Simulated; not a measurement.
The complex Ru vacancy + Si on the Ru site in hcp Ru (the Ru site; Ru 2.72 Å away) and its isolated parts, neutral cells.

Computed with PBE, PAW (plane waves to 420 eV). Set-up: 48-site cell; 4×4×4 shifted k-points; finite-size errors of tenths of an eV; the relaxation kept the symmetry of the starting site; flagged in the runs: for some of the defects a host that isn't quite at rest in this cell.

| defect | charge | E_f, elements as references (eV) |
|---|---|---|
| Ru vacancy | 0 | 2.78 |
| Si on the Ru site | 0 | -0.39 |
| Ru vacancy + Si on the Ru site [started at the Ru site; Ru 2.72 Å away] | 0 | 2.03 |

Binding energy, the parts less the complex: 2.78 + -0.39 − (2.03) = 0.36 eV, bound.
